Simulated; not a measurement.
Structures of equal composition on the (110) surface of 3C silicon carbide: H on 3 of 4 dangling bonds, none on a one-bond Si at depth 0.0 Å; H on 3 of 4 dangling bonds, none on a one-bond C at depth 0.0 Å. The cells run are 2x1, with one bare dangling bond in each; moments are given per 2x1 cell, energies per 1x1 cell. The slabs share one bottom face, and each structure is named by its start. These are constructed structures in small cells; real faces may alloy, dewet or reconstruct in larger ones, and not all known structures of the face are among them. Slabs of about 14 Å with all that they carry, Fermi-Dirac smearing of 0.025 eV. Bottom of the slabs: built like the top, H on every dangling bond, free. Relaxed from the named starts with such symmetry as they have, on meshes of like density; energies extrapolated to zero smearing; no spin-orbit coupling, no U. Spin-polarised runs, if any, are marked in brackets, and their order is one that fits the cell; the others ran without spin. Where a second, spin-polarised start was run, the lower counts.

Host crystal: 3C silicon carbide, with a band gap (PBE, scalar-relativistic without spin-orbit coupling).

The numbers are results of PBE (plane waves to 420 eV, PAW), not measurements.

Q: Order them by energy per 1x1 cell (lowest first) at the level PBE.

A: H on 3 of 4 dangling bonds, none on a one-bond Si at depth 0.0 Å (0.000 eV [spin, 1.0 μB a cell]), H on 3 of 4 dangling bonds, none on a one-bond C at depth 0.0 Å (0.294 eV [spin, 1.0 μB a cell])
